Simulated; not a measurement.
Surface energy of the (111) surface of fcc Au in its 1x1 cell (the real clean face reconstructs), outermost plane spacing 2.40 Å in the ideal cut, worked from total energies, which count from the potentials' own zero.

These are RPBE, at the PBE geometry (plane waves to 420 eV, PAW) values and carry that method's errors.

Set-up: 5 atoms, 9.6 Å thick at the start (thin: gaps and levels are the slab's own); mesh 15x15x1; 0.1 eV smearing; dipole correction on; single point; on the structure that PBE left under its start's symmetry; no spin, no spin-orbit, no U.

```csv
quantity,value
"slab, Au5",-65816.9392 eV
"bulk cell, Au, on the slab's in-plane mesh",-13163.4732 eV
area of one face,7.484 Å²
```

Question: What surface energy follows, as the mean over the slab's two faces?

Answer: the slab holds N = 5 bulk cells, so E(slab) − N·E(bulk) = 0.427 eV. Divided by 2A = 14.97 Å² this is 28.5 meV/Å², and with 1 eV/Å² = 16.02 J/m², γ = 0.46 J/m².
